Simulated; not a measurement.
TiN under load (space group Fm-3m), PBEsol, DFPT electron-phonon coupling, linearised Boltzmann equation. Condition of this run: hydrostatic pressure 15 GPa (the target of the relaxation). Phonon-limited resistivity 11.3 μΩ·cm at 300 K, current-weighted mean free path 5.4 nm, Drude plasma energy 8.22 eV.

Question: Estimate the resistivity of a 40 nm square wire with diffuse walls from ρ ≈ ρ₀(1 + 3ℓ/4d).

Answer: 1 + 0.75 × 5.4/40 = 1.10, so ρ ≈ 12.4 μΩ·cm and a line 1 μm long has 77.8 Ω. The formula is the free-electron limit for d well above ℓ; grain boundaries add to it.

Question: What is the classical skin depth at 100 GHz (nonmagnetic, μ₀ = 1.257×10⁻⁶ H/m)?

Answer: δ = √(ρ/(π f μ₀)) = 535 nm.

Question: What Drude relaxation time do resistivity and plasma energy imply?

Answer: ω_p = 1.25e16 s⁻¹, so τ = 1/(ε₀ ω_p² ρ) = 6.41 fs, a damping ħ/τ of 103 meV.

A metal at this level (no band gap). Only scattering by harmonic phonons is included (no impurities, grain boundaries, electron-electron scattering or thermal expansion). Spin-orbit coupling is left out. Halving the electron mesh (36x36x36) moves the resistivity by up to 1 % at 300 K, the mean free path by up to 3 %. Smearing 0.20 eV; phonons on a 6x6x6 q mesh, which this run doesn't test.
